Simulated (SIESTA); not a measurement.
Convergence study of the k-point mesh for SiO₂ (Cmm2, 6 atoms in the cell)

```
CELL_PARAMETERS angstrom
      4.19254     0.00000     0.00000
      0.00000     4.19254     0.00000
      0.00000     0.00000     2.67801
ATOMIC_POSITIONS crystal
  Si 0.00000 0.00000 0.01867
  Si 0.50000 0.50000 0.50000
  O  0.30600 0.30600 0.00000
  O  0.80600 0.19400 0.50000
  O  0.19400 0.80600 0.50000
  O  0.69400 0.69400 0.00000
```

Computed with GGA PBE, numerical atomic orbitals DZP, PseudoDojo PBE standard norm-conserving potentials (rewritten from UPF to PSML) in SIESTA.

Base settings: XC.functional = GGA; XC.authors = PBE; potentials = PseudoDojo PBE standard; PAO.BasisSize = DZP; PAO.EnergyShift = 0.005 Ry; MeshCutoff = 400 Ry; kgrid.MonkhorstPack = 3 3 4; OccupationFunction = FD; ElectronicTemperature = 0.02 eV; MaxSCFIterations = 150.

Only quantities that move along the ladder and can be compared are tabulated.

Core times come from one kind of shared machine, to one figure; runs under 30 s give none.

The starting cell has typed, rounded lattice constants, without a prior relaxation at this level. Its lattice was rescaled by up to half a per cent. One atom was moved a little off its site on purpose. Values carry the incompleteness of an atom-centred basis. In the base run, with a pressure of about 10 GPa the cell is away from its equilibrium volume at this level. In the base run, forces exceed 1 eV/Å.

Steps (kgrid.MonkhorstPack): 2 2 2; 2 2 3; 3 3 4; 3 3 5; 4 4 6; 5 5 8; 6 6 10; 8 8 12; 9 9 14; 11 11 18; 13 13 19; 15 15 24.

Problem. What is the coarsest kgrid.MonkhorstPack that holds the free energy within 1 meV/atom of the last step, with all finer ones?

Solution. 4 4 6, at about 0.1 of the last step's time; the step before is off by 1.1 meV/atom.

Problem. What is the coarsest kgrid.MonkhorstPack that holds the pressure within 1 GPa of the last step, with all finer ones?

Solution. 2 2 3, at about 0.1 of the last step's time; the step before is off by 1.1 GPa.

```tsv
kgrid.MonkhorstPack	free energy less the last step's (meV/atom)	pressure (GPa)	largest difference of a force vector from the last step's (eV/Å)	gap on the mesh (eV)	core time / last (rough)
2 2 2	136.55	11.22	0.097	5.295	0.1
2 2 3	21.14	10.18	0.034	5.321	0.1
3 3 4	3.34	10.04	0.004	5.330	0.1
3 3 5	1.11	10.05	0.003	5.331	0.1
4 4 6	0.38	10.08	0.002	5.331	0.1
5 5 8	0.15	10.09	0.001	5.331	0.2
6 6 10	0.07	10.10	0.001	5.331	0.2
8 8 12	0.02	10.10	0.000	5.331	0.3
9 9 14	0.01	10.10	0.000	5.331	0.3
11 11 18	0.00	10.10	0.000	5.331	0.5
13 13 19	0.00	10.10	0.000	5.331	0.6
15 15 24	0.00	10.10	0.000	5.331	1
```
